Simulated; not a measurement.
Symmetric slabs, relaxed from ideal cuts in 1x1 cells, of silicides: surface energy (J/m²) by functional, in the program (plane waves, PAW). All structures are PBE's; the other columns are single points with references at the same level. No spin-orbit coupling, Hubbard U or dispersion. The rows are a random draw from the class, without slabs that broke up, higher cuts of a face and adsorbates that left their site.

| system | PBE (J/m²) | r2SCAN (J/m²) |
|---|---|---|
| MnP-type NiSi (100) (cut with Si on top), ideal cut with outer spacing 0.89 Å | 2.10 | 2.35 |
| fluorite-type CoSi2 (111) (cut with Si on top), ideal cut with outer spacing 0.77 Å | 1.46 | 1.65 |
| fluorite-type NiSi2 (110) (cut with Ni + 2 Si on top), ideal cut with outer spacing 1.93 Å | 1.09 | 1.27 |
| tetragonal WSi2 (100) (cut with 2 Si + W on top), ideal cut with outer spacing 1.61 Å | 2.66 | 2.88 |
| tetragonal WSi2 (110) (cut with 2 Si + W on top), ideal cut with outer spacing 2.28 Å | 2.27 | 2.43 |
| antifluorite Mg2Si (111) (cut with Mg on top), ideal cut with outer spacing 0.92 Å | 0.58 | 0.66 |
| MnP-type NiSi (110) (cut with Si on top), ideal cut with outer spacing 0.48 Å | 1.83 | ? |
| MnP-type NiSi (111) (cut with Ni on top), ideal cut with outer spacing 0.74 Å | 1.62 | 1.79 |

Question: Fit a straight line y = a·x + b by least squares to the 7 complete rows (x: PBE (J/m²); y: r2SCAN (J/m²)).

Answer: the means are x̄ = 1.6829 and ȳ = 1.8614; Σ(x − x̄)² = 3.0949 and Σ(x − x̄)(y − ȳ) = 3.2602, so a = 1.053 and b = ȳ − a·x̄ = 0.089. The largest residual is 0.050.

Question: What does the line predict for the withheld row, MnP-type NiSi (110) (cut with Si on top), ideal cut with outer spacing 0.48 Å, and what did the calculation give?

Answer: the line gives 2.02; the calculation gave 1.94, a miss of -0.08, larger than any residual of the fitted rows.

The program is an electronic-structure code.
